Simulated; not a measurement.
System: MoSeS (P-6m2, No. 187, 12 atoms in the cell; start mp-1027580). Method: PBEsol (plane waves, PAW).

Excerpt of the program's output:

```
WARN the atoms were moved onto the symmetric positions of the space group found under crystal.symmetry.tolerance 1.0e-5 (fractional …
Crystal: 12 atoms, lattice volume = 221.581 Å³
Basis set: ecut = 520 eV, 5883 PW (Γ), exchange–correlation on 48×48×384 points (8 copies of the dense FFT grid, shifted against one another)
Bands: 87, of which v1, the nominal top of the filled ones, is band 72 counted from 1 (71 counted from 0)
Symmetry: 24 space group operations
Space group: P-6m2 (ITA 187), of the structure as read, at distance tolerance 6.1e-5 Å
k-points: 38 of 288 (time reversal used)
Functional: x = pbesol(κ = 0.804, μ = 0.12345679012345678), c = pbesol(β = 0.046)
SCF iter   1: F=—  HF=-44836.257997 eV  |F-HF|=—  |Δ(HF+E_count)|=         —  Δρ=6.81e-3  dr2=1.01e-1
SCF iter   2: F=—  HF=-44836.252431 eV  |F-HF|=—  |Δ(HF+E_count)|=   5.57e-3  Δρ=3.46e-3  dr2=4.30e-2
  ...
SCF iter   9: F=—  HF=-44836.248829 eV  |F-HF|=—  |Δ(HF+E_count)|=   2.42e-7  Δρ=2.36e-6  dr2=1.49e-8
SCF iter  10: F=-44836.248829 eV  HF=-44836.248829 eV  |F-HF|=1.60e-10  |Δ(HF+E_count)|=   1.29e-8  Δρ=4.30e-7  dr2=4.24e-10
SCF 1 converged in 10 iterations: F = -44836.248829 eV  dr2 = 4.24e-10
SCF converged after 10 iterations
Free energy (F): -44836.248829 eV
Internal energy: -44836.248829 eV  (E = F + TS)
E sigma→0 (E₀):  -44836.248829 eV
Fermi energy:    12.453020 eV
--- Forces (eV/Å), atoms counted from 1 ---
  atom   1  Mo     0.00000000    -0.00000000     0.00000000
  atom   2  Mo    -0.00000000    -0.00000000     0.00000000
  atom   3  Mo    -0.00000000    -0.00000000     0.00000000
  atom   4  Mo    -0.00000000    -0.00000000     0.00000000
  atom   5  Se     0.00000000     0.00000000    -0.26516375
  atom   6  Se     0.00000000     0.00000000    -0.26516375
  atom   7  Se     0.00000000     0.00000000     0.26516375
  atom   8  Se    -0.00000000     0.00000000     0.26516375
  atom   9  S      0.00000000    -0.00000000     0.22943828
  atom  10  S      0.00000000    -0.00000000     0.22943828
  atom  11  S      0.00000000    -0.00000000    -0.22943828
  atom  12  S      0.00000000    -0.00000000    -0.22943828
--- Stress (GPa, compression-positive) ---
       -1.094581       0.000000       0.000000
       -0.000000      -1.094581       0.000000
        0.000000       0.000000      -0.878900
  P = ⅓ Tr σ = -1.0227 GPa (-10.227 kbar)
```

Question: Write an input file that could have produced this run (the log leaves some choices open).

Answer: One answer among several that fit: 
Input:
```yaml
crystal:
  lattice:
    - [3.2105589772, 0.0, 0.0]
    - [-1.6052794886, 2.7804256346, 0.0]
    - [0.0, 0.0, 24.8222176923]
  atoms:
    - { symbol: Mo, position: [0.0, 0.0, 0.0007171534] }
    - { symbol: Mo, position: [0.0, 0.0, 0.5007316546] }
    - { symbol: Mo, position: [0.3333333333, 0.6666666667, 0.2507257044] }
    - { symbol: Mo, position: [0.3333333333, 0.6666666667, 0.7507255025] }
    - { symbol: Se, position: [0.0, 0.0, 0.3191428637] }
    - { symbol: Se, position: [0.0, 0.0, 0.8191419836] }
    - { symbol: Se, position: [0.0, 0.0, 0.1823085035] }
    - { symbol: Se, position: [0.0, 0.0, 0.6823089261] }
    - { symbol: S, position: [0.3333333333, 0.6666666667, -0.0615686877] }
    - { symbol: S, position: [0.3333333333, 0.6666666667, 0.4384457073] }
    - { symbol: S, position: [0.3333333333, 0.6666666667, 0.0630032337] }
    - { symbol: S, position: [0.3333333333, 0.6666666667, 0.5630174548] }
basis:
  ecutwfc: 520
  ecutrho_ratio: 4
  xc_grid: 2
kpoints:
  mp_grid: { grid: [12, 12, 2] }
  band_path:
    path:
      - [0.0, 0.0, 0.0]
      - [0.045455, 0.0, 0.0]
      - [0.090909, 0.0, 0.0]
      - [0.136364, 0.0, 0.0]
      - [0.181818, 0.0, 0.0]
      - [0.227273, 0.0, 0.0]
      - [0.272727, 0.0, 0.0]
      - [0.318182, 0.0, 0.0]
      - [0.363636, 0.0, 0.0]
      - [0.409091, 0.0, 0.0]
      - [0.454545, 0.0, 0.0]
      - [0.5, 0.0, 0.0]
      - [0.472222, 0.055556, 0.0]
      - [0.444444, 0.111111, 0.0]
      - [0.416667, 0.166667, 0.0]
      - [0.388889, 0.222222, 0.0]
      - [0.361111, 0.277778, 0.0]
      - [0.333333, 0.333333, 0.0]
      - [0.307692, 0.307692, 0.0]
      - [0.282051, 0.282051, 0.0]
      - [0.25641, 0.25641, 0.0]
      - [0.230769, 0.230769, 0.0]
      - [0.205128, 0.205128, 0.0]
      - [0.179487, 0.179487, 0.0]
      - [0.153846, 0.153846, 0.0]
      - [0.128205, 0.128205, 0.0]
      - [0.102564, 0.102564, 0.0]
      - [0.076923, 0.076923, 0.0]
      - [0.051282, 0.051282, 0.0]
      - [0.025641, 0.025641, 0.0]
      - [0.0, 0.0, 1.0]
      - [0.045455, 0.0, 1.0]
      - [0.090909, 0.0, 1.0]
      - [0.136364, 0.0, 1.0]
      - [0.181818, 0.0, 1.0]
      - [0.227273, 0.0, 1.0]
      - [0.272727, 0.0, 1.0]
      - [0.318182, 0.0, 1.0]
      - [0.363636, 0.0, 1.0]
      - [0.409091, 0.0, 1.0]
      - [0.454545, 0.0, 1.0]
      - [0.5, 0.0, 1.0]
      - [0.472222, 0.055556, 1.0]
      - [0.444444, 0.111111, 1.0]
      - [0.416667, 0.166667, 1.0]
      - [0.388889, 0.222222, 1.0]
      - [0.361111, 0.277778, 1.0]
      - [0.333333, 0.333333, 1.0]
      - [0.307692, 0.307692, 1.0]
      - [0.282051, 0.282051, 1.0]
      - [0.25641, 0.25641, 1.0]
      - [0.230769, 0.230769, 1.0]
      - [0.205128, 0.205128, 1.0]
      - [0.179487, 0.179487, 1.0]
      - [0.153846, 0.153846, 1.0]
      - [0.128205, 0.128205, 1.0]
      - [0.102564, 0.102564, 1.0]
      - [0.076923, 0.076923, 1.0]
      - [0.051282, 0.051282, 1.0]
      - [0.025641, 0.025641, 1.0]
    npoints: 1
hamiltonian:
  xc: pbesol
  dispersion: none
  pseudopotentials: { kind: paw }
scf:
  occupations: { method: fermi_dirac, width: 0.01 }
  convergence: { dr2_threshold: 0.0000000012 }
output:
  forces: true
  stress: true
  eigenvalues: true
  write_bands: true
```

The PAW data were made under PBE.

Note: cell and atoms aren't relaxed at this level (largest force component 0.27 eV/Å, pressure -1.0 GPa). Note: the cell has widely spaced layers and the level no dispersion term, so their spacing and the moduli can rest on weak binding.

It cost roughly 2.6 core-minutes of CPU time.

A start named mp-… is a Materials Project structure, which need not be a measured phase.
